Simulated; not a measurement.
Sn on the Cd site in zinc-blende CdTe

All values below come from PBE, PAW (plane waves to 420 eV). A supercell of 64 sites (2×2×2 repeats of a cell of 8 atoms) was used; the energies come from a 2×2×2 shifted sampling of its zone. Site at the start: the Cd site. Charged cells carry a point-charge image correction with potential alignment at far atoms. Dielectric constants: PBE linear response of the host. Host gap at this level: 0.58 eV. A cell of this size leaves errors of a few tenths of an eV. The semilocal functional narrows the gap, so deep levels can fall outside it. Spin–orbit coupling is left out, which matters for these heavy elements. Each state is the lowest found from its start.

Formation energies E_f are given with the Fermi level at the valence-band maximum. Chemical conditions: Te-rich (Δμ(Cd) = -0.93 eV, Δμ(Sn) = -0.62 eV, bounded by rock-salt SnTe; only phases computed here count, gases as isolated molecules at 0 K). Reference phases: Cd: hcp Cd, Sn: beta tin.

Charges with a result: +2, +1. Others weren't obtained, and one of them could lie lower, also by skipping a charge.

```
charge         moment (μB)  largest move off a lattice site (Å)  image correction with alignment (eV)  E_f, Te-rich (eV)
------  ------------------  -----------------------------------  ------------------------------------  -----------------
+2      not spin-polarised                                 0.10                                  0.46               0.06
+1                     1.0                                 0.10                                  0.12               0.29
```

No usable result was obtained for charge 0, −1.

Transition levels above the valence-band maximum: ε(+2/+1) = 0.23 eV. With a charge missing or unsettled, these needn't be thermodynamic levels.
